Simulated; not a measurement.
Take GaN in the rock salt structure (space group Fm-3m, No. 225) as the base.

GaN is modelled in the cubic space group Fm-3m (No. 225), the rock salt structure, Pearson symbol cF8. Conventional cell: a = 4.2195 Å, b = 4.2195 Å, c = 4.2195 Å, α = 90.00°, β = 90.00°, γ = 90.00°. Ga on 4a has 6 N at 2.110 Å (octahedral). N on 4b has 6 Ga at 2.110 Å (octahedral). (Neighbours: up to the widest gap in distance over summed covalent radii, below 1.35, at either atom; cation-cation and far metal-metal contacts left out.)
(The calculation used a cell of 2 atoms; values per cell refer to that cell.)

Level of theory: Kohn–Sham DFT with the PBEsol functional, run with PAW and 420 eV plane waves, spin-orbit coupling left out.

Carriers are added at fixed cell with a uniform background; the Fermi–Dirac width is that of 300 K.

One change was made to it. Results:

| quantity | base | after |
|---|---|---|
| Fermi level relative to the doped band's edge (positive inside the band; to 0.05 eV) | – | +0.80 eV |
| gap character | indirect, K–Γ (52 % along) → X | indirect, K–Γ (52 % along) → X |
| gap between the host's bands | 0.54 eV | 0.55 eV |

### Question
Name the change that was made.
A. holes 5.0×10^20 cm⁻³
B. holes 5.0×10^21 cm⁻³
C. electrons 5.0×10^21 cm⁻³
D. electrons 1.5×10^21 cm⁻³

### Answer
D, electrons 1.5×10^21 cm⁻³. For comparison, the Fermi level from band edge in the other runs: electrons 5.0×10^21 cm⁻³ gives +1.60 eV; holes 5.0×10^20 cm⁻³ gives 0.00 eV; holes 5.0×10^21 cm⁻³ gives +0.15 eV.

Carriers are added with a uniform compensating background; total energy and stress of such cells depend on the potential's zero and are not compared; many-body gap narrowing is missing at this level. No phonon test of stability was made. This is not the structure that GaN has at room temperature and ambient pressure.
